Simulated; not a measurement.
The parent structure is Pt in the fcc (Cu type) structure (space group Fm-3m, No. 225; a = 3.972 Å; relaxed with 0.1 eV smearing). Axes: x, y, z lie along the cube axes.

Level of theory: PBE, no spin-orbit coupling.

It is then changed as follows: strain tensor (xx, yy, zz, yz, xz, xy) = (−0.54, +1.53, +0.24, +0.21, −0.21, +0.39) %; the atoms relax in the strained cell.

Task: How does this affect the stress and energy relative to the base?

Result: The stress (xx, yy, zz, yz, xz, xy; compression positive) comes out as (-2.0, -3.8, -2.7, -0.2, 0.3, -0.5) GPa; the energy grows by 3.0 meV/atom.

Whether these cells are dynamically stable was not tested. The final runs are not spin-polarised.
